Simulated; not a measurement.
Take ZrSe₂ in the CdI2 type structure (space group P-3m1, No. 164; a = 3.660 Å, c = 5.841 Å; layered, stacked along the Cartesian z axis; relaxed with 0.1 eV smearing) as the base. Axes: x lies along a and z along c of the hexagonal cell.

Structures relaxed with PBEsol-D3(BJ) (PAW, no spin-orbit coupling).

Base:

Simulated powder pattern, Cu Kα, λ = 1.54184 Å (kinematic, ideal powder, no thermal factors, no anomalous dispersion; the 14 strongest lines at most, above 2 %, up to 2θ = 90°):

```tsv
2θ (°)	I/Imax (%)	hkl
15.17	16	(001)
32.13	100	(011)
42.07	48	(102)
46.65	5.4	(003)
49.83	31	(110)
55.38	13	(103)
60.53	16	(201)
67.21	12	(022)
70.64	9.2	(113)
77.69	4.7	(023)
82.13	13	(121)
84.97	10	(114)
88.14	12	(212)
89.38	6.0	(015)
```

After one change:

Simulated powder pattern, Cu Kα, λ = 1.54184 Å (kinematic, ideal powder, no thermal factors, no anomalous dispersion; the 14 strongest lines at most, above 2 %, up to 2θ = 90°):

```tsv
2θ (°)	I/Imax (%)
14.75	20
31.92	100
41.41	50
45.28	4.8
49.83	30
54.18	15
60.41	16
66.73	12
69.59	7.8
76.68	5.5
82.02	13
83.22	12
86.65	6.4
87.70	12
```

Question: What was done to the base?
A) biaxial strain −3.70 %, plane normal [001], relaxed out of plane
B) uniaxial stress, 1 GPa tension along x
C) uniaxial strain ε_xx = −5.22 %
D) uniaxial strain ε_zz = +2.85 %

Answer: D, uniaxial strain ε_zz = +2.85 %. Its volume per atom is 23.23 Å³ against 22.59 Å³, and its space group is P-3m1 (No. 164).

Stability under load was not tested beyond the relaxation. The final runs are not spin-polarised.
